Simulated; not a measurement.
The complex Ru vacancy + Pd on the Ru site in hcp Ru (the Ru site; Ru 2.66 Å away) and its isolated parts, neutral cells.

These are PBE, PAW (plane waves to 420 eV) values and carry that method's errors. Cell and caveats: 48-site cell; 4×4×4 shifted k-points; not converged in cell size; the relaxation kept the symmetry of the starting site; flagged in the runs: for some of the defects a host that isn't quite at rest in this cell.

```json
[
 {"defect": "Ru vacancy", "charge": "0", "E_f, elements as references (eV)": "2.78"},
 {"defect": "Pd on the Ru site", "charge": "0", "E_f, elements as references (eV)": "0.52"},
 {"defect": "Ru vacancy + Pd on the Ru site [started at the Ru site; Ru 2.66 Å away]", "charge": "0", "E_f, elements as references (eV)": "3.04"}
]
```

Binding energy, the parts less the complex: 2.78 + 0.52 − (3.04) = 0.26 eV, bound.
